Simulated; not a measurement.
Take HfO₂ in the fluorite structure (space group Fm-3m, No. 225; a = 5.0976 Å) as the base. Axes: x, y, z lie along the cube axes.

Calculations: PBE (PAW; 420 eV plane waves; no SOC).

Perturbation: uniaxial strain ε_zz = +2.50 %, all other strain components held at zero, atoms relaxed at fixed cell.

Q: Predict the stress tensor and what it implies for the stiffness.

A: Stress of the strained cell less that of the base (GPa, compression positive):
```
  -2.13    0.00    0.00
   0.00   -2.13    0.00
   0.00    0.00  -12.96
```

Then −Δσ_ii/ε with ε = 0.0250 gives secant stiffness values (nonlinear terms included at this strain): C33 ≈ 518 GPa, C13 ≈ 85 GPa and C23 ≈ 85 GPa.

As a check, the harmonic strain energy −½ V₀ Δσ:ε is 11 meV/atom; the computed energy rise is 11 meV/atom.

Whether these cells are dynamically stable was not tested. This is not the structure that HfO2 has at room temperature and ambient pressure.
